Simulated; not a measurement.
Terminations of the (100) surface of fcc Cu, measured from the surface 'clean 1x1'. Atoms come from or go to: Al: fcc Al, Bi: rhombohedral Bi, Cl: ½ Cl2(g), Cu: fcc Cu, F: ½ F2(g), Mg: hcp Mg, Mo: bcc Mo, Ni: fcc Ni, ferromagnetic, Pd: fcc Pd, Re: hcp Re, Sn: beta tin, Te: trigonal Te, Zn: hcp Zn. ΔE is the energy of forming the row's surface from that one (negative: more stable at these reservoirs); the vacuum level's shift is aligned on the shared bottom. No zero-point or thermal terms. These are constructed structures in small cells; real faces may alloy, dewet or reconstruct in larger ones, and not all known structures of the face are among them. Slabs of about 9 Å with all that they carry, Fermi-Dirac smearing of 0.1 eV. Bottom of the slabs: a bare face, its two planes held. Relaxed from the named starts with such symmetry as they have, on meshes of like density; energies extrapolated to zero smearing; no spin-orbit coupling, no U. Spin-polarised runs, if any, are marked in brackets, and their order is one that fits the cell; the others ran without spin. A dash marks a value that is undefined for that row (no clear gap, or no work function of a gapped slab) or was not read reliably on its mesh.

Computed with PBE (plane waves to 420 eV, PAW).

```
surface                                                                         atoms added per 1x1  ΔE per 1x1 (eV)  shift of the vacuum level (eV)  work function (eV)
------------------------------------------------------------------------------  -------------------  ---------------  ------------------------------  ------------------
a pseudomorphic layer of Ni in the host's stacking [spin, 0.5 μB a cell]                      +1 Ni             0.42                            0.36                4.90
a layer of Mo in place of the second plane                                             -1 Cu, +1 Mo              ___                           -0.40                4.21
a layer of Mg in place of the third plane                                              -1 Cu, +1 Mg              ___                           -0.07                4.44
c(2x2) surface alloy, Pd on one Cu site of the top plane                           -0.5 Cu, +0.5 Pd            -0.19                            0.36                4.87
c(2x2) layer of Te, one a cell, on the site that continues the host's stacking              +0.5 Te              ___                           -0.12                4.43
a layer of Re in place of the third plane                                              -1 Cu, +1 Re             0.72                           -0.36                4.16
c(2x2) layer of Cl, one a cell, on the site that continues the host's stacking              +0.5 Cl            -0.91                            0.73                5.29
c(2x2) surface alloy, Al on one Cu site of the top plane                           +0.5 Al, -0.5 Cu              ___                           -0.10                4.45
c(2x2) surface alloy, Zn on one Cu site of the top plane                           -0.5 Cu, +0.5 Zn            -0.24                           -0.17                4.38
c(2x2) layer of F, one a cell, on the site that continues the host's stacking                +0.5 F            -1.38                            1.59                6.15
a layer of Sn in place of the second plane                                             -1 Cu, +1 Sn             1.65                            0.39                4.88
p(2x2) layer of Bi, one a cell, on the site that continues the host's stacking             +0.25 Bi            -0.14                           -0.33                4.18
```

Q: Fill in the missing entries.

A: 
- a layer of Mo in place of the second plane, ΔE per 1x1 (eV): 0.63
- a layer of Mg in place of the third plane, ΔE per 1x1 (eV): 0.25
- c(2x2) layer of Te, one a cell, on the site that continues the host's stacking, ΔE per 1x1 (eV): -0.52
- c(2x2) surface alloy, Al on one Cu site of the top plane, ΔE per 1x1 (eV): -0.37
